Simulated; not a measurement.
```
Pb
1.0
    3.56355     0.00000     0.00000
   -1.78178     3.08613     0.00000
    0.00000     0.00000    34.92477
Pb
12
Direct
  0.00000   0.00000   0.00000
  0.33333   0.66667   0.08380
  0.66667   0.33333   0.16638
  0.00000   0.00000   0.25000
  0.33333   0.66667   0.33362
  0.66667   0.33333   0.41620
  0.00000   0.00000   0.50000
  0.66667   0.33333   0.58380
  0.33333   0.66667   0.66638
  0.00000   0.00000   0.75000
  0.66667   0.33333   0.83362
  0.33333   0.66667   0.91620
```

These are PBE (plane waves to 420 eV, PAW) values and carry that method's errors. No spin–orbit coupling; with elements this heavy it can move edges by tenths of an eV. Its k-point mesh 27×27×4, Fermi–Dirac width 0.1 eV.

### Question
This stack holds a planar fault. Which, and at what energy?

### Answer
2 × twin boundary in 3C of Pb, layers hccccchccccc; about 20 mJ/m² each.
